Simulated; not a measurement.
MgO, response to strain

The reference is MgO in the rock salt structure (space group Fm-3m, No. 225; a = 4.159 Å). Axes: x, y, z lie along the cube axes.

Strains are applied to the cell and any free atomic positions relax; under biaxial strain the out-of-plane vector relaxes too.

All numbers come from LDA (PAW; 420 eV plane waves; spin-orbit coupling left out).

Candidates:
(a) biaxial strain −1.25 %, plane normal [111], relaxed out of plane
(b) biaxial strain +2.08 %, plane normal [111], relaxed out of plane
(c) biaxial strain +1.25 %, plane normal [111], relaxed out of plane
(d) biaxial strain −2.08 %, plane normal [111], relaxed out of plane

Notes on the quantities. in-plane stress: mean in-plane stress (compression positive).

Task: Order them by in-plane stress, highest first.

Result: (d) biaxial strain −2.08 %, plane normal [111], relaxed out of plane (+9.5 GPa), (a) biaxial strain −1.25 %, plane normal [111], relaxed out of plane (+5.5 GPa), (c) biaxial strain +1.25 %, plane normal [111], relaxed out of plane (-5.0 GPa), (b) biaxial strain +2.08 %, plane normal [111], relaxed out of plane (-8.0 GPa)

Stability against distortions was not tested.
